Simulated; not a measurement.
Start from C in the diamond structure (space group Fd-3m, No. 227).

```
CELL_PARAMETERS angstrom
      0.00000     1.78014     1.78014
      1.78014     0.00000     1.78014
      1.78014     1.78014     0.00000
ATOMIC_POSITIONS crystal
  C  0.50000 0.50000 0.50000
  C  0.75000 0.75000 0.75000
```

Computed with r2SCAN (PAW, spin-orbit coupling left out), earlier PAW set.

Base values:

The pressure is 0.00 GPa and the smallest direct gap comes out as 5.89 eV.

One thing is altered: the cell is scaled by 0.9830 in all directions, atoms relaxed at fixed cell.

Q: Estimate the effect on the pressure, energy relative to the base, smallest direct gap and, for the indirect fundamental gap, mean deformation potential ΔEg/Δln V.

A: The pressure goes from zero to 25.42 GPa; the energy goes up by 22 meV/atom; the smallest direct gap increases by 0.15 eV, from 5.89 eV to 6.04 eV; the indirect fundamental gap goes from 4.36 eV to 4.49 eV, and its mean deformation potential ΔEg/Δln V amounts to -2.4 eV.

The cells carry an imposed strain or load. Whether these cells are dynamically stable was not tested.
